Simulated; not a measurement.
GaS on MoTe2 (MoTe2 trigonal-prismatic (1H); the planes next to the gap being Te below and S above; facing atoms over hollows or bridges; layers strained to one cell; atoms relaxed without a dispersion term, which leaves the layers too far apart), space group P3m1.

```xyz
7
Lattice="3.5036 0.0000 0.0000 -1.7518 3.0342 0.0000 0.0000 0.0000 29.3600" Properties=species:S:1:pos:R:3 pbc="T T T"
Te     1.7518     1.0114     8.1400
Mo     0.0000     2.0228     9.9677
Te     1.7518     1.0114    11.7956
S      0.0000     2.0228    16.2961
Ga     0.0000     0.0000    17.4385
Ga     0.0000     0.0000    19.9049
S      0.0000     2.0228    21.0471
```

The numbers are results of PBE (plane waves to 420 eV, PAW), not measurements. No spin–orbit coupling; the runs are not spin-polarised; with elements this heavy it can move edges by tenths of an eV. Its k-point mesh 9×9×1, Fermi–Dirac width 0.01 eV. A dipole correction is on.

Problem. List the levels next to the gap at Γ of this cell's zone (both layers are 1×1, so nothing is folded), from the top of the valence band (the table ends after a fixed count of bands, which can cut a degenerate set).

Solution. 
```csv
band,E − E_v (eV)
v4,-1.563
v3,-0.798
v2,-0.798
v1,-0.597
c1,1.585
c2,2.732
c3,3.182
c4,3.182
```
